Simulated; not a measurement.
What biaxial strain +0.42 %, plane normal [111], relaxed out of plane does to ZnAu

Base system: ZnAu in the CsCl type structure (space group Pm-3m, No. 221; a = 3.187 Å; relaxed with 0.1 eV smearing). Axes: x, y, z lie along the cube axes.

One thing is altered: biaxial strain +0.42 %, plane normal [111], relaxed out of plane (Cartesian); in-plane vectors clamped, the third vector and the atoms free.

Calculations: PBE, no spin-orbit coupling. Settings: 18×18×18 k-points, 0.1 eV Fermi–Dirac smearing.

The volume per atom grows by 0.07 Å³ (16.18 Å³ → 16.25 Å³) and the space group changes from Pm-3m (No. 221) to R-3m (No. 166). The shortest interatomic distance shrinks by 0.011 Å, from 2.760 Å to 2.749 Å and the energy rises by 0.3 meV/atom. The pressure (mean of the normal stresses, compression positive) goes from zero to -0.5 GPa and the band gap remains zero. The out-of-plane strain is -0.39 % and the mean in-plane stress (compression positive) is -0.8 GPa.

Stability against distortions was not tested.
